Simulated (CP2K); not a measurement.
Converging the k-point mesh: GaP (R3m, 2 atoms in the cell)

```yaml
crystal:
  lattice:
    - [3.86529, 0.00000, 0.00000]
    - [1.93265, 3.34744, 0.00000]
    - [1.93265, 1.11581, 3.15600]
  atoms:
    - { symbol: Ga, position: [0.00528, 0.00528, 0.00528] }
    - { symbol: P, position: [0.25000, 0.25000, 0.25000] }
```

Method: PBE, GPW, DZVP-MOLOPT-SR-GTH basis, GTH-PBE potentials (GTH_POTENTIALS) (CP2K).

Base settings: CUTOFF = 600 Ry; REL_CUTOFF = 50 Ry; SMEAR/METHOD = FERMI_DIRAC; ELECTRONIC_TEMPERATURE = 232.09 K; KPOINTS/SCHEME = MONKHORST-PACK 4 4 4; GAMMA_CENTERED = T; XC_FUNCTIONAL = PBE; Ga/BASIS_SET = DZVP-MOLOPT-SR-GTH-q13; Ga/POTENTIAL = GTH-PBE-q13; P/BASIS_SET = DZVP-MOLOPT-SR-GTH-q5.

Moved along: GAMMA_CENTERED.

The second cell is the first with its lattice scaled by 0.98.

Only quantities that move along the ladder and can be compared are tabulated.

The starting cell has typed, rounded lattice constants, without a prior relaxation at this level. Its lattice was rescaled by up to half a per cent. One atom was moved a little off its site on purpose. Values carry the incompleteness of an atom-centred basis.

```tsv
KPOINTS/SCHEME	free energy less the last step's (meV/atom)	energy of the compressed cell less the first (meV/atom)	pressure (GPa)	largest difference of a force vector from the last step's (eV/Å)	gap on the mesh (eV)
MONKHORST-PACK 2 2 2	1122.23	95.34	9.23	0.052	1.368
MONKHORST-PACK 3 3 3	253.06	51.72	3.86	0.020	1.590
MONKHORST-PACK 4 4 4	71.74	42.39	2.73	0.008	1.493
MONKHORST-PACK 5 5 5	23.15	39.80	2.42	0.003	1.534
MONKHORST-PACK 6 6 6	8.21	39.07	2.34	0.001	1.509
MONKHORST-PACK 7 7 7	3.13	38.87	2.32	0.001	1.532
MONKHORST-PACK 8 8 8	1.26	38.82	2.32	0.000	1.511
MONKHORST-PACK 9 9 9	0.53	38.82	2.32	0.000	1.537
MONKHORST-PACK 10 10 10	0.23	38.83	2.32	0.000	1.512
MONKHORST-PACK 11 11 11	0.10	38.83	2.32	0.000	1.529
MONKHORST-PACK 12 12 12	0.04	38.84	2.32	0.000	1.512
MONKHORST-PACK 15 15 15	0.00	38.84	2.32	0.000	1.521
```

Coarsest KPOINTS/SCHEME that holds the pressure within 1 GPa of the last step, with all finer ones: MONKHORST-PACK 4 4 4; the step before is off by 1.5 GPa.

Coarsest KPOINTS/SCHEME that holds the energy of the compressed cell less the first within 0.2 meV/atom of the last step, with all finer ones: MONKHORST-PACK 7 7 7; the step before is off by 0.22 meV/atom.

The energy difference between the two cells stays within 1 meV/atom of the last step's from MONKHORST-PACK 5 5 5 on, the total only from MONKHORST-PACK 9 9 9 on: much of the error is common to both cells and cancels.

The gap on the mesh jumps up and down from mesh to mesh; it is no smooth measure of convergence.
